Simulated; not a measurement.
Base system: Mo in the bcc (W type) structure (space group Im-3m, No. 229; a = 3.161 Å; relaxed with 0.1 eV smearing). Axes: x, y, z lie along the cube axes.

All numbers come from PBE (plane waves to 420 eV, PAW, scalar-relativistic without spin-orbit coupling).

Strains are applied to the cell and any free atomic positions relax.

One change was made to it. Results:

The energy rises by 2.2 meV/atom; the shortest interatomic distance grows by 0.009 Å (2.738 Å → 2.747 Å).

Q: Which of these changes matches the shifts?
A. uniaxial strain ε_zz = +1.50 %
B. uniaxial strain ε_zz = −2.50 %
C. uniaxial strain ε_zz = +1.00 %
D. uniaxial strain ε_zz = +2.50 %

A: C, uniaxial strain ε_zz = +1.00 %. For comparison, the energy relative to the base in the other runs: uniaxial strain ε_zz = −2.50 % gives +15 meV/atom; uniaxial strain ε_zz = +1.50 % gives +4.9 meV/atom; uniaxial strain ε_zz = +2.50 % gives +13 meV/atom.

Stability against distortions was not tested. All final runs are without spin polarisation.

The program is a quantum-chemistry and plane-wave code.
